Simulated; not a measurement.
**NaI, response to strain**

Consider NaI in the rock salt structure (space group Fm-3m, No. 225; a = 6.402 Å). Axes: x, y, z lie along the cube axes.

Strains are applied to the cell and any free atomic positions relax; under biaxial strain the out-of-plane vector relaxes too.

Computed with PBEsol, spin-orbit coupling left out.

Notes on the quantities. pressure: mean of the normal stresses, compression positive.

| variant | band gap | shortest interatomic distance | out-of-plane strain | electron mass | pressure |
|---|---|---|---|---|---|
| base | 3.60 eV | 320.1 pm | – | 0.26 mₑ (at Γ) | 0.1 kbar |
| biaxial strain −3.00 %, plane normal [001], relaxed out of plane | 3.70 eV | 310.5 pm | +1.36 % | 0.25 mₑ (at Γ) | 10.1 kbar |
| biaxial strain −2.50 %, plane normal [001], relaxed out of plane | 3.68 eV | 312.1 pm | +1.12 % | 0.25 mₑ (at Γ) | 8.1 kbar |
| biaxial strain −2.00 %, plane normal [001], relaxed out of plane | 3.66 eV | 313.7 pm | +0.90 % | 0.25 mₑ (at Γ) | 6.3 kbar |
| biaxial strain −1.50 %, plane normal [001], relaxed out of plane | 3.65 eV | 315.3 pm | +0.67 % | 0.25 mₑ (at Γ) | 4.6 kbar |
| biaxial strain −1.00 %, plane normal [001], relaxed out of plane | 3.63 eV | 316.9 pm | +0.45 % | 0.26 mₑ (at Γ) | 2.9 kbar |
| biaxial strain −0.50 %, plane normal [001], relaxed out of plane | 3.61 eV | 318.5 pm | +0.25 % | 0.26 mₑ (at Γ) | 1.4 kbar |
| biaxial strain +1.50 %, plane normal [001], relaxed out of plane | 3.53 eV | 318.2 pm | -0.60 % | 0.26 mₑ (at Γ) | -3.6 kbar |
| biaxial strain +2.00 %, plane normal [001], relaxed out of plane | 3.50 eV | 317.6 pm | -0.80 % | 0.26 mₑ (at Γ) | -4.6 kbar |
| biaxial strain +2.50 %, plane normal [001], relaxed out of plane | 3.48 eV | 316.9 pm | -0.99 % | 0.26 mₑ (at Γ) | ? |

Problem. One entry is withheld; estimate it.

Solution. 
- biaxial strain +2.50 %, plane normal [001], relaxed out of plane, pressure: -5.6 kbar

Spin-orbit coupling, missing from the scalar runs, can matter with I. Masses are band curvatures over ±0.01 Å⁻¹ around the edge. Stability against distortions was not tested.
